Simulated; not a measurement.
## Rb: response to strain

Take Rb in the bcc (W type) structure (space group Im-3m, No. 229; a = 5.571 Å; relaxed with 0.1 eV smearing) as the base. Axes: x, y, z lie along the cube axes.

Strains are applied to the cell and any free atomic positions relax; under biaxial strain the out-of-plane vector relaxes too.

All numbers come from PBEsol (PAW, no spin-orbit coupling).

Candidates:
(a) biaxial strain +1.00 %, plane normal [001], relaxed out of plane
(b) biaxial strain +2.00 %, plane normal [001], relaxed out of plane
(c) biaxial strain +1.50 %, plane normal [001], relaxed out of plane

Question: Order them by out-of-plane strain, lowest first.

Answer: (b) biaxial strain +2.00 %, plane normal [001], relaxed out of plane (-3.04 %), (c) biaxial strain +1.50 %, plane normal [001], relaxed out of plane (-2.34 %), (a) biaxial strain +1.00 %, plane normal [001], relaxed out of plane (-1.64 %)

No phonon test of stability was made. All final runs are without spin polarisation.
